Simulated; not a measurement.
**What isotropic strain +3.00 % does to PtSe2**

Start from PtSe2 in the CdI2 type structure (space group P-3m1, No. 164; a = 3.7722 Å, c = 4.8212 Å; layered; relaxed with 0.1 eV smearing).

Perturbation: every lattice vector is stretched by 3.00 %; the atoms relax in the strained cell.

Computed with PBE-D3(BJ), no spin-orbit coupling. Γ-centred 18×18×12 mesh, Fermi–Dirac width 0.1 eV.

```csv
quantity,base,changed,shift
volume per atom,19.80 Å³,21.64 Å³,+1.84 Å³
space group,P-3m1 (No. 164),P-3m1 (No. 164),–
shortest interatomic distance,2.526 Å,2.562 Å,+0.036 Å
energy relative to the base (free energy F),0 meV/atom,+36 meV/atom,+36 meV/atom
"pressure (mean of the normal stresses, compression positive)",0.0 GPa,-5.7 GPa,-5.7 GPa
band gap,zero,zero,–
largest internal atomic displacement,–,0.080 Å,–
```

No phonon test of stability was made. The final runs are not spin-polarised. The zero gap of the unstrained crystal agrees with experiment: bulk PtSe2 is a semimetal.
